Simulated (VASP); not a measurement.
## BN: transverse stress against strain

BN (zinc blende, F-43m, 5.956 Å³/atom and stress up to 0.27 GPa in the relaxed cell, cube axes along x, y and z) under a strain ε along a cube axis (axis z), the other axes held. PBE in VASP (plane waves, PAW), 600 eV, 14×14×14 Γ-centred mesh, Gaussian smearing 0.05 eV; ions are relaxed, or left where forces stay under 0.02 eV/Å, within the symmetry of each cell. Stress is positive for a compressed cell.

Here s stands for strain and y for stress xx.

| strain (%) | stress xx (GPa) |
|---|---|
| -1.50 | 2.47 |
| -1.00 | 1.51 |
| -0.50 | 0.60 |
| 0.00 | -0.27 |
| 0.50 | -1.10 |
| 1.00 | -1.89 |
| 1.50 | -2.63 |
| 3.00 | ? |

Fit y of the 7 rows that show it with a straight line. Means: s 0, y -0.187. About the means, the sum of products is -11.900 and the sum of squares of s is 7.0000; the slope is their ratio. Least squares gives y = -0.187 - 1.7000·s. Residuals (row less fit): 0.107, -0.003, -0.063, -0.083, -0.063, -0.003, 0.107; standard error 0.087 (degrees of freedom: 5). The slope gives the elastic constant C12 = 170 ± 3 GPa (± standard error of the fit, which holds the terms cut off).

Q: What does the fit predict for y at s = 3.00, and how far is the calculated value from it?

A: y = -0.187 - 1.7000 × 3.0 = -5.287 GPa. The calculation gives -4.64 GPa, 0.647 GPa above the prediction (9.1 % of the range of y in the table). The row lies outside the fitted rows, so this is an extrapolation. From the scatter of the fitted rows alone, a prediction at this place has a standard error of 0.135 GPa, so the miss is 4.8 times that.

A polynomial of degree 2 through the 12 other runs of the series gives -4.61 there, so most of the miss is curvature that the fit leaves out. Rows are the converged runs of the series near zero and its far end, less any whose ions stayed unrelaxed beside relaxed ones; series whose fitted rows scatter by over a few per cent of the range, as at a crossing or softening among them, aren't shown in this form. Most that stay on the fit to the last digits aren't either.
